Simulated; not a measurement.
A junction of GaP and GaAs (zinc blende or diamond type) with the (001) plane, the lattice of GaP, an extra in-plane strain of +2 %, plain interfaces has a valence offset of +0.36 eV and a conduction offset of -0.54 eV (GaAs less GaP; cell of 6/6 layers).

Plane-wave PAW runs of the program at 420 eV without spin–orbit coupling: superlattices relaxed at PBE give the line-up of the potential, and HSE06 the edges of the strained bulks, on coarser meshes and at the points of PBE's edges. Conduction edges are the lowest valleys, and lattices are PBE's, which mostly lie over measured ones. Materials are held in the type named, stable or not, and perovskites are cubic and untilted by symmetry.

The pair is picked from cases where an offset moves by 0.05 eV or more; larger jumps than 0.2 eV per 1 % of strain, or 0.6 eV, are left out as doubtful line-ups.

Problem. How do they change on going to an extra in-plane strain of 0 %, all else kept?

Solution. The valence offset moves by +0.24 eV to +0.60 eV, and the conduction offset stays within 0.05 eV, at -0.51 eV.
